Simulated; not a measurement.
CsCl-type PrAg was calculated with PBEsol (plane waves, PAW).

Run with plane-wave cutoff 500 eV, 14×14×14 k mesh, Fermi–Dirac smearing 0.1 eV, spin-polarised start, scalar-relativistic PAW data made under PBE.

Cell (relaxed at this level):

```cif
data_AgPr
_chemical_formula_sum 'Pr1 Ag1'
_space_group_name_H-M_alt 'Pm-3m'
_space_group_IT_number 221
_space_group_name_Hall '-P 4 2 3'
_cell_length_a 3.67333
_cell_length_b 3.67333
_cell_length_c 3.67333
_cell_angle_alpha 90.000
_cell_angle_beta 90.000
_cell_angle_gamma 90.000
loop_
_atom_site_label
_atom_site_type_symbol
_atom_site_symmetry_multiplicity
_atom_site_Wyckoff_symbol
_atom_site_fract_x
_atom_site_fract_y
_atom_site_fract_z
_atom_site_occupancy
Pr1 Pr 1 b 0.50000 0.50000 0.50000 1
Ag1 Ag 1 a 0.00000 0.00000 0.00000 1
```

Q: Predict the magnetic moment (largest site, within a sphere).

A: 
- magnetic moment (largest site, within a sphere): 2.27 μB

The run finds no gap.

Note: the magnetic order was assumed, not searched for or taken from measurement; the 4f shell is treated without U or exact exchange, so its levels and filling can be wrong; the volume lies 8 % below that of the published cell.

Moments are spin moments.

Spin–orbit coupling is not included.

Static lattice: no zero-point or thermal effects.
